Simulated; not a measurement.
The structure below was relaxed with PBEsol-D3(BJ), spin-orbit coupling left out.

```xyz
8
Lattice="4.3059 0.0000 0.0000 -2.1530 3.7290 0.0000 0.0000 0.0000 14.0317" Properties=species:S:1:pos:R:3 pbc="T T T"
Cd     0.0000     2.4860     8.0318
Cd     2.1530     1.2430     1.0160
Cd     2.1530     1.2430     5.9998
Cd     0.0000     2.4860    13.0157
Se     0.0000     2.4860     1.8120
Se     2.1530     1.2430     8.8278
Se     2.1530     1.2430    12.2197
Se     0.0000     2.4860     5.2038
```

Find the space group and the Wyckoff positions.

Space group P6₃/mmc (No. 194); a = b = 4.306 Å, c = 14.032 Å, α = β = 90.00°, γ = 120.00°

```
atom  site  symmetry       x       y       z
----  ----  --------  ------  ------  ------
Cd      4f       3m.  0.6667  0.3333  0.0724
Se      4f       3m.  0.3333  0.6667  0.1291
```

Describe the coordination.

The crystal has 8 atoms in its conventional cell. Conventional cell: a = b = 4.3059 Å, c = 14.0317 Å, α = β = 90.00°, γ = 120.00°. Cd sees 3 Se at 2.610 Å and 1 Se at 2.828 Å (tetrahedral). Se is surrounded by 3 Cd at 2.610 Å and 1 Cd at 2.828 Å. (Neighbours: up to the widest gap in distance over summed covalent radii, below 1.35, at either atom; cation-cation and far metal-metal contacts left out.)

Whether these cells are dynamically stable was not tested. The cell was made from InSe by this change: In → Cd; the result is a hypothetical phase, not in the database extracts checked. CdSe changed shape or symmetry markedly on relaxing and may have left the parent's structure type.
